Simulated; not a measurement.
CH4 on the 1x1 (101) surface of anatase TiO2 (cut with top plane O), one in a 2x1 cell, energies for each (39.6 Å²). Energies are against CH4(g), without zero-point or thermal terms; each row is named by its start (#2, #3: further inequivalent places of a kind).

Host crystal: anatase TiO2, with a band gap (PBE, scalar-relativistic without spin-orbit coupling).

These are PBE with D3(BJ) dispersion (plane waves to 420 eV, PAW) values and carry that method's errors.

Model: 41-atom slab, 9.4 Å thick at the start under the adsorbate (thin: gaps and levels are the slab's own), 3x4x1 mesh, Fermi-Dirac 0.01 eV, dipole correction, 14 atoms held, the rest relaxed; each run with such symmetry as its start has; no spin, no spin-orbit, no U.

A negative adsorption energy means that the adsorbate is more stable on the surface than in its reference. Starts that drift may end in the same place. Heights count from the host atoms within 0.3 Å of the top one.

| starting site | E_ads (eV) | height (Å) | nearest host atom (Å) | bonded to | change of the vacuum step (eV) | lateral drift (Å) |
|---|---|---|---|---|---|---|
| top O | (withheld) | 3.20 | O 3.24 | none within bonding distance | (withheld) | 0.5 |
| top O #2 | -0.24 | 2.15 | Ti 3.29 | none within bonding distance | -0.27 | 2.0 |
| over Ti at depth 0.9 Å | -0.24 | 2.14 | Ti 3.29 | none within bonding distance | -0.27 | 1.3 |
| over Ti at depth 1.4 Å | -0.24 | 2.15 | Ti 3.31 | none within bonding distance | -0.28 | 2.0 |
| hollow O-O-O over O at depth 4.4 Å | -0.24 | 2.15 | Ti 3.29 | none within bonding distance | -0.27 | 3.2 |

### Question
Fill in the missing entries.

### Answer

- top O, E_ads (eV): -0.11
- top O, change of the vacuum step (eV): 0.02
